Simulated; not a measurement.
A structure of Zr-slab on WSe2 (a run towards one local minimum of the spacing) (WSe2 trigonal-prismatic (1H); facing atoms over hollows or bridges; layers strained to one cell) off equilibrium:

```yaml
crystal:
  lattice:
    - [3.28548, 0.00000, 0.00000]
    - [-1.64274, 2.84531, 0.00000]
    - [0.00000, 0.00000, 31.94000]
  atoms:
    - { symbol: Se, position: [0.66667, 0.33333, 0.28178] }
    - { symbol: W, position: [0.33333, 0.66667, 0.33438] }
    - { symbol: Se, position: [0.66667, 0.33333, 0.38698] }
    - { symbol: Zr, position: [0.00000, 0.00000, 0.47777] }
    - { symbol: Zr, position: [0.66667, 0.33333, 0.55792] }
    - { symbol: Zr, position: [0.00000, 0.00000, 0.63807] }
    - { symbol: Zr, position: [0.66667, 0.33333, 0.71822] }
```

All values below come from PBE (plane waves to 420 eV, PAW). Scalar-relativistic, without spin–orbit coupling. Its k-point mesh 15×15×1, Fermi–Dirac width 0.05 eV. A dipole correction is on.

What forces act on the atoms (eV/Å, in the order given)?


```csv
atom,Fx,Fy,Fz
Se1,0.000,0.000,-0.214
W2,0.000,0.000,-0.566
Se3,0.000,0.000,0.953
Zr4,0.000,0.000,0.241
Zr5,0.000,0.000,-0.535
Zr6,0.000,0.000,0.642
Zr7,0.000,0.000,-0.521
```
